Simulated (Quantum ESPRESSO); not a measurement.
Output of a Quantum ESPRESSO run (abridged):

```
     Message from routine setup:
     using ibrav=0 with symmetry is DISCOURAGED, use correct ibrav instead
     G-vector sticks info
     --------------------
     sticks:   dense  smooth     PW     G-vecs:    dense   smooth      PW
     Sum        1965    1571    445                61509    43967    6633

     bravais-lattice index     =            0
     lattice parameter (alat)  =      12.3816  a.u.
     unit-cell volume          =    1287.7452 (a.u.)^3
     number of atoms/cell      =            6
     number of atomic types    =            2
     number of electrons       =        32.00
     number of Kohn-Sham states=           20
     kinetic-energy cutoff     =      40.0000  Ry
     charge density cutoff     =     200.0000  Ry
     scf convergence threshold =      1.0E-10
     mixing beta               =       0.7000
     number of iterations used =            8  plain     mixing
     Exchange-correlation= SLA  PW   PBE  PBE
                           (   1   4   3   4   0   0   0)

     crystal axes: (cart. coord. in units of alat)
               a(1) = (  -0.514658   0.728252   0.452523 )
               a(2) = (   0.514658  -0.728252   0.452523 )
               a(3) = (   0.514658   0.728252  -0.452523 )

     reciprocal axes: (cart. coord. in units 2 pi/alat)
               b(1) = (  0.000000  0.686576  1.104916 )
               b(2) = (  0.971520  0.000000  1.104916 )
               b(3) = (  0.971520  0.686576  0.000000 )

     ./si_pbe_v1.uspp.F.UPF
     Pseudo is Ultrasoft + core correction, Zval =  4.0
     Using radial grid of  899 points,  6 beta functions with:
     Q(r) pseudized with  8 coefficients,  rinner =    0.900   0.900   0.900
                                                       0.900   0.900

     ./se_pbe_v1.uspp.F.UPF
     Pseudo is Ultrasoft + core correction, Zval =  6.0
     Using radial grid of  877 points,  6 beta functions with:
   [... lines left out ...]
         6        Se     tau(   6) = (   0.3198391   0.5442078   0.4525232  )

   Crystallographic axes

     site n.     atom                  positions (cryst. coord.)
         1        Si     tau(   1) = (  0.7500000  0.7500000  0.0000000  )
         2        Si     tau(   2) = (  0.2500000  0.2500000  0.0000000  )
         3        Se     tau(   3) = (  0.3736400  0.6892700  0.0629100  )
         4        Se     tau(   4) = (  0.6263600  0.3107300  0.9370900  )
         5        Se     tau(   5) = (  0.1263600  0.1892700  0.3156300  )
         6        Se     tau(   6) = (  0.8736400  0.8107300  0.6843700  )

     number of k points=     8
                       cart. coord. in units 2pi/alat
        k(    1) = (   0.0000000   0.0000000   0.0000000), wk =   0.0740741
        k(    2) = (   0.3238399   0.2288586   0.0000000), wk =   0.2962963
        k(    3) = (   0.3238399   0.0000000   0.3683053), wk =   0.2962963
   [... 5 lines left out ...]

     Dense  grid:    61509 G-vectors     FFT dimensions: (  60,  60,  60)

     Smooth grid:    43967 G-vectors     FFT dimensions: (  50,  50,  50)

     Initial potential from superposition of free atoms

     starting charge      31.9984, renormalised to      32.0000
     Self-consistent Calculation

     iteration #  1     ecut=    40.00 Ry     beta= 0.70
     Davidson diagonalization with overlap

---- Real-time Memory Report at c_bands before calling an iterative solver
           245 MiB given to the printing process from OS
            66 MiB allocation reported by mallinfo(arena+hblkhd)
------------------
     ethr =  1.00E-02,  avg # of iterations =  2.6

     Threshold (ethr) on eigenvalues was too large:
     Diagonalizing with lowered threshold

     Davidson diagonalization with overlap

---- Real-time Memory Report at c_bands before calling an iterative solver
           272 MiB given to the printing process from OS
            83 MiB allocation reported by mallinfo(arena+hblkhd)
------------------
     ethr =  4.02E-04,  avg # of iterations =  1.8

     total energy              =    -193.78041614 Ry
     estimated scf accuracy    <       0.13177828 Ry

     iteration #  2     ecut=    40.00 Ry     beta= 0.70
     Davidson diagonalization with overlap

   [... lines left out ...]
------------------
     ethr =  3.05E-05,  avg # of iterations =  5.5

     total energy              =    -193.80062110 Ry
     estimated scf accuracy    <       0.00169108 Ry

   [... 4 blocks of this kind left out ...]

     iteration #  8     ecut=    40.00 Ry     beta= 0.70
     Davidson diagonalization with overlap

---- Real-time Memory Report at c_bands before calling an iterative solver
           293 MiB given to the printing process from OS
           105 MiB allocation reported by mallinfo(arena+hblkhd)
------------------
     ethr =  4.84E-11,  avg # of iterations =  4.2

     total energy              =    -193.80124109 Ry
     estimated scf accuracy    <          4.7E-10 Ry

     iteration #  9     ecut=    40.00 Ry     beta= 0.70
     Davidson diagonalization with overlap

---- Real-time Memory Report at c_bands before calling an iterative solver
           294 MiB given to the printing process from OS
           106 MiB allocation reported by mallinfo(arena+hblkhd)
------------------
     ethr =  1.46E-12,  avg # of iterations =  5.5
     End of self-consistent calculation

          k = 0.0000 0.0000 0.0000 (  5517 PWs)   bands (ev):

   -12.0124 -10.3543  -9.9872  -9.8329  -5.3027  -4.0286  -2.6350  -1.5328
    -1.4787  -0.6929  -0.5589   0.7997   0.8230   1.4316   1.6690   1.8101
     5.0733   5.4743   5.5947   7.2054

     occupation numbers
     1.0000   1.0000   1.0000   1.0000   1.0000   1.0000   1.0000   1.0000
     1.0000   1.0000   1.0000   1.0000   1.0000   1.0000   1.0000   1.0000
     0.0000   0.0000   0.0000   0.0000

          k = 0.3238 0.2289 0.0000 (  5527 PWs)   bands (ev):

   -11.9437 -10.3482 -10.0810  -9.9019  -5.3502  -3.8998  -2.4543  -1.5441
    -1.1686  -0.6380  -0.2232   0.4932   0.5857   0.9075   1.4783   2.0562
     5.1591   5.8061   6.0184   6.5290

     occupation numbers
     1.0000   1.0000   1.0000   1.0000   1.0000   1.0000   1.0000   1.0000
     1.0000   1.0000   1.0000   1.0000   1.0000   1.0000   1.0000   1.0000
     0.0000   0.0000   0.0000   0.0000

   [... 6 blocks of this kind left out ...]

     highest occupied, lowest unoccupied level (ev):     2.2025    4.4191

!    total energy              =    -193.80124109 Ry
     estimated scf accuracy    <          7.0E-11 Ry

     The total energy is the sum of the following terms:
     one-electron contribution =     -17.06161323 Ry
     hartree contribution      =      20.56220893 Ry
     xc contribution           =    -127.41447014 Ry
     ewald contribution        =     -69.88736665 Ry

     convergence has been achieved in   9 iterations

     Forces acting on atoms (cartesian axes, Ry/au):

     atom    1 type  1   force =     0.00000000    0.00000000   -0.00000000
     atom    2 type  1   force =    -0.00000000   -0.00000000    0.00000000
     atom    3 type  2   force =     0.00257458   -0.00152723   -0.00000000
     atom    4 type  2   force =    -0.00257458    0.00152723    0.00000000
     atom    5 type  2   force =     0.00257458    0.00152723    0.00000000
     atom    6 type  2   force =    -0.00257458   -0.00152723    0.00000000

     Total force =     0.005987     Total SCF correction =     0.000016

          total   stress  (Ry/bohr**3)                   (kbar)     P=        5.75
   0.00003664   0.00000000   0.00000000            5.39        0.00        0.00
   0.00000000   0.00004772   0.00000000            0.00        7.02        0.00
  -0.00000000   0.00000000   0.00003281           -0.00        0.00        4.83

   JOB DONE.
```

### Question
Reconstruct the input of this run.

### Answer
Other spellings and defaults could give the same log, and not every line can be read from it. The input that was run (DFT, PBE, plane waves, GBRV 1.5 ultrasoft (PBE) pseudopotentials):

```fortran
&CONTROL
   calculation = 'scf'
   prefix = 'sise2'
   outdir = './tmp'
   pseudo_dir = './'
   verbosity = 'high'
   tprnfor = .true.
   tstress = .true.
/
&SYSTEM
   ibrav = 0
   nat = 6
   ntyp = 2
   ecutwfc = 40
   ecutrho = 200
   occupations = 'fixed'
   nbnd = 20
/
&ELECTRONS
   conv_thr = 1.0d-10
   mixing_beta = 0.7
/
ATOMIC_SPECIES
Si    28.0850  si_pbe_v1.uspp.F.UPF
Se    78.9710  se_pbe_v1.uspp.F.UPF
CELL_PARAMETERS {angstrom}
  -3.372065000     4.771545000     2.964957000
   3.372065000    -4.771545000     2.964957000
   3.372065000     4.771545000    -2.964957000
ATOMIC_POSITIONS {angstrom}
Si    0.000000000    0.000000000    4.447435500
Si    0.000000000    0.000000000    1.482478500
Se    1.276461485   -1.205864852    2.964957000
Se    2.095603515    5.977409852    0.000000000
Se    1.276461485    1.205864852    0.000000000
Se    2.095603515    3.565680148    2.964957000
K_POINTS {automatic}
3 3 3  0 0 0
```

The starting cell comes from a database of computed structures (which also holds hypothetical and non-ambient phases and stackings), without a prior relaxation at this level. Its lattice was rescaled by a random factor within 2.5 % of one. Another mesh or the band path of this cell gives a smaller gap, so this value is not converged in the mesh.
